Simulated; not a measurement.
# Cost and accuracy: interaction energy of the frozen layers of GaSe on GaSe (facing atoms over hollows or bridges), by k-point mesh

Single points on one relaxed geometry. Cost is the processor time of all runs that the value needs, as a ratio to the cheapest row; the runs were made on one class of machine, shared with other work, so the ratios are rough and given to one figure. Meshes are listed for each cell used.

Calculation: PBE+D3(BJ) (plane waves to 420 eV, PAW). Scalar-relativistic, without spin–orbit coupling. A dipole correction is on.

Settings tried: 3×3×1; 4×4×1; 6×6×1; 9×9×1; 12×12×1; 18×18×1; 24×24×1. The reference row is 24×24×1, with -18.51 meV/Å².

### Question
Estimate the value and relative cost of each setting, and say which suffices for 0.20 meV/Å².

### Answer
```
setting  relative cost  interaction energy of the frozen layers (meV/Å²)
-------  -------------  ------------------------------------------------
3×3×1                1                                            -20.70
4×4×1                1                                            -19.21
6×6×1                2                                            -18.59
9×9×1                3                                            -18.52
12×12×1              5                                            -18.51
18×18×1              9                                            -18.51
24×24×1             10                                            -18.51
```

Every row stays within 0.20 meV/Å² of the reference from 6×6×1 on (miss -0.08 meV/Å²), at a relative cost of 2 against 10.
